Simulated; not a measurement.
Subject: the energy of configuration A over configuration B. The value is E(A) − E(B).

Cell A: an interface of composition Co5Si22H, a CoSi2 (Fm-3m) (111) film on H-capped diamond-type silicon (111), the film's stacking twinned against the silicon's, on the in-plane vectors of CoSi2, 28 atoms, hexagonal cell of 3.79 Å (12.4 Å²), symmetry P3m1 within 0.02 Å, 34.2 Å thick under 16 Å of vacuum, so it may be strained; planes from bottom to top: H | Si × 13 | Co | Si × 2 | Co | Si × 2 | Co | Si × 2 | Co | Si × 2 | Co | Si, its two faces unlike (dipole correction applied); foreign atoms: H bound to 1 Si at 1.50 Å; a model cell; spin state with PBE: no moments, k-point mesh 9×9×1.
```yaml
crystal:
  lattice:
    - [3.79036, 0.00000, 0.00000]
    - [-1.89518, 3.28255, 0.00000]
    - [0.00000, 0.00000, 49.87638]
  atoms:
    - { symbol: H, position: [0.00000, 0.00000, 0.15326] }
    - { symbol: Si, position: [0.00000, 0.00000, 0.18342] }
    - { symbol: Si, position: [0.33333, 0.66667, 0.19938] }
    - { symbol: Si, position: [0.33333, 0.66667, 0.24671] }
    - { symbol: Si, position: [0.66667, 0.33333, 0.26320] }
    - { symbol: Si, position: [0.66667, 0.33333, 0.31060] }
    - { symbol: Si, position: [0.00000, 0.00000, 0.32709] }
    - { symbol: Si, position: [0.00000, 0.00000, 0.37451] }
    - { symbol: Si, position: [0.33333, 0.66667, 0.39100] }
    - { symbol: Si, position: [0.33333, 0.66667, 0.43841] }
    - { symbol: Si, position: [0.66667, 0.33333, 0.45490] }
    - { symbol: Si, position: [0.66667, 0.33333, 0.50238] }
    - { symbol: Si, position: [0.00000, 0.00000, 0.51886] }
    - { symbol: Si, position: [0.00000, 0.00000, 0.56658] }
    - { symbol: Co, position: [0.66667, 0.33333, 0.58063] }
    - { symbol: Si, position: [0.33333, 0.66667, 0.59305] }
    - { symbol: Si, position: [0.66667, 0.33333, 0.62597] }
    - { symbol: Co, position: [0.33333, 0.66667, 0.63993] }
    - { symbol: Si, position: [0.00000, 0.00000, 0.65579] }
    - { symbol: Si, position: [0.33333, 0.66667, 0.68678] }
    - { symbol: Co, position: [0.00000, 0.00000, 0.70199] }
    - { symbol: Si, position: [0.66667, 0.33333, 0.71777] }
    - { symbol: Si, position: [0.00000, 0.00000, 0.74868] }
    - { symbol: Co, position: [0.66667, 0.33333, 0.76413] }
    - { symbol: Si, position: [0.33333, 0.66667, 0.78024] }
    - { symbol: Si, position: [0.66667, 0.33333, 0.81076] }
    - { symbol: Co, position: [0.33333, 0.66667, 0.82647] }
    - { symbol: Si, position: [0.00000, 0.00000, 0.83995] }
```

Cell B: an interface of composition Co5Si22H, the same CoSi2 (Fm-3m) (111) film on H-capped diamond-type silicon (111), but with the film's stacking running the same way as the silicon's, 28 atoms, hexagonal cell of 3.79 Å (12.4 Å²), symmetry P3m1 within 0.02 Å, 34.2 Å thick under 16 Å of vacuum, in-plane vectors held at those of CoSi2, so the silicon may be strained; planes from bottom to top: H | Si × 13 | Co | Si × 2 | Co | Si × 2 | Co | Si × 2 | Co | Si × 2 | Co | Si, its two faces unlike (dipole correction applied); foreign atoms: H bound to 1 Si at 1.50 Å; spin state with PBE: no moments, k-point mesh 9×9×1.
```xyz
28
Lattice="3.7904 0.0000 0.0000 -1.8952 3.2826 0.0000 0.0000 0.0000 49.8764" Properties=species:S:1:pos:R:3 pbc="T T T"
H      0.0000     0.0000     7.6792
Si     0.0000     0.0000     9.1834
Si     0.0000     2.1884     9.9785
Si     0.0000     2.1884    12.3394
Si     1.8952     1.0942    13.1606
Si     1.8952     1.0942    15.5250
Si     0.0000     0.0000    16.3458
Si     0.0000     0.0000    18.7107
Si     0.0000     2.1884    19.5311
Si     0.0000     2.1884    21.8961
Si     1.8952     1.0942    22.7160
Si     1.8952     1.0942    25.0805
Si     0.0000     0.0000    25.8957
Si     0.0000     0.0000    28.2681
Co     0.0000     2.1884    28.9092
Si     1.8952     1.0942    29.5674
Si     0.0000     2.1884    31.1871
Co     1.8952     1.0942    31.8868
Si     0.0000     0.0000    32.6835
Si     1.8952     1.0942    34.2241
Co     0.0000     0.0000    34.9887
Si     0.0000     2.1884    35.7708
Si     0.0000     0.0000    37.3152
Co     0.0000     2.1884    38.0847
Si     1.8952     1.0942    38.8864
Si     0.0000     2.1884    40.4105
Co     1.8952     1.0942    41.1917
Si     0.0000     0.0000    41.8636
```

Plane-wave PAW calculations with the program, its PAW set soft_1, cutoff 420 eV, 500 eV for r2SCAN. The structures are at rest with PBE, within the held lattices; other levels are single points on them. Neutral cells; Fermi-Dirac smearing of at most 0.05 eV in the solids, energies taken to zero width. The lattices are those relaxed with PBE or held as stated, so at other levels the solids can be strained, which adds to the spread. Larger cells are relaxed from a start prepared with the learned potential CHGNet till forces fall under 0.03 eV/Å, which some starts already meet. A dispersion term (D3(BJ), or D4 for r2SCAN) was computed beside these levels and is taken off wherever the name lacks it. Space groups of crystals are read within 0.01 Å. Static lattices, no vibrational contributions. No structure search was made; lower ones may exist. No correction for cell size. Cell A has symmetry P3m1 within 0.02 Å and got no random move, so less symmetric positions, which may lie lower, weren't tried. Cell B has symmetry P3m1 within 0.02 Å and got no random move, so less symmetric positions, which may lie lower, weren't tried.

### Question
Give the value at the level r2SCAN.

### Answer
0.08 eV for A less B, so B lies lower.

### Question
What do the other levels give, and how wide is the spread?

### Answer
```json
[
 {"Functional": "PBE", "value (eV)": "0.06", "less r2SCAN": "-0.02"}
]
```

The levels shown span only 0.02 eV, too little to tell them apart.
